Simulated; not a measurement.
Data:

A slab with vacuum along the third vector:

```yaml
crystal:
  lattice:
    - [4.05491, 0.00000, 0.00000]
    - [0.00000, 5.73451, 0.00000]
    - [0.00000, 0.00000, 28.50000]
  atoms:
    - { symbol: Se, position: [0.00000, 0.75625, 0.28100] }
    - { symbol: Zn, position: [0.50000, 0.55817, 0.30375] }
    - { symbol: Se, position: [0.50000, 0.23557, 0.35864] }
    - { symbol: Zn, position: [0.00000, 0.98350, 0.35422] }
    - { symbol: Se, position: [0.00000, 0.74074, 0.42814] }
    - { symbol: Zn, position: [0.50000, 0.48908, 0.42976] }
    - { symbol: Se, position: [0.50000, 0.23698, 0.50000] }
    - { symbol: Zn, position: [0.00000, 0.98640, 0.50000] }
    - { symbol: Se, position: [0.00000, 0.74074, 0.57186] }
    - { symbol: Zn, position: [0.50000, 0.48908, 0.57024] }
    - { symbol: Se, position: [0.50000, 0.23557, 0.64136] }
    - { symbol: Zn, position: [0.00000, 0.98350, 0.64578] }
    - { symbol: Se, position: [0.00000, 0.75625, 0.71900] }
    - { symbol: Zn, position: [0.50000, 0.55817, 0.69625] }
```

Set-up: 14 atoms, Se7Zn7, 12.2 Å thick at the start; mesh 4x3x1; 0.025 eV smearing; dipole correction on; single point; on the structure that PBE left under its start's symmetry; no spin, no spin-orbit, no U.

**Question.** Estimate the ionisation potential (bulk valence edge below the top vacuum level) that the program with HSE06, at the PBE geometry returns for this input.

**Answer.** 6.34 eV

**Question.** Predict the surface energy (mean of both faces) from HSE06, at the PBE geometry.

**Answer.** 22 meV/Å²

**Question.** What electron affinity (the ionisation potential less the bulk band gap) does HSE06, at the PBE geometry give?

**Answer.** 4.08 eV
